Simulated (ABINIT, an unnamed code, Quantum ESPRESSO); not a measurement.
**Code comparison for YN (Fm-3m, 2 atoms in the cell)**

Self-consistent single point.

```yaml
crystal:
  lattice:
    - [0.00000, 2.49170, 2.49170]
    - [2.49170, 0.00000, 2.49170]
    - [2.49170, 2.49170, 0.00000]
  atoms:
    - { symbol: Y, position: [0.00000, 0.00000, 0.00000] }
    - { symbol: N, position: [0.50000, 0.50000, 0.50000] }
```

Shared settings, as the unnamed code writes them: kpoints.mp_grid.grid = 6 6 6; magnetization.spin_orbit = true; scf.occupations.method = gaussian; scf.occupations.width = 0.272 eV. Potentials and cutoffs stand in the table.

```tsv
code	model	pressure (GPa)	cutoff
ABINIT	PBE, spin-orbit coupling, norm-conserving pseudopotentials (PseudoDojo nc-fr-04 PBE standard)	-6.67	42 Ha
unnamed code	PBE with spin-orbit coupling, default PAW files	-7.00	default
Quantum ESPRESSO	PBE, spin-orbit coupling, PseudoDojo fully relativistic norm-conserving (PBE) pseudopotentials	-6.67	85 Ry
```

The spread over the programs that give each value: pressure within 0.33 GPa.

The unnamed code's pressure is given at a fixed set of plane waves, as the other plane-wave codes print theirs; with its correction for the finite basis it is -6.72 GPa (the shift of 0.28 GPa shows how far the cutoff is from converged).

The starting cell comes from a database of computed structures (which also holds hypothetical and non-ambient phases and stackings), without a prior relaxation at this level. Its lattice was rescaled by a random factor within 2.5 % of one.

Left out of this page: Elk, FLEUR and SIESTA (not drawn, or without a comparable value).

Keys are those of the unnamed code.
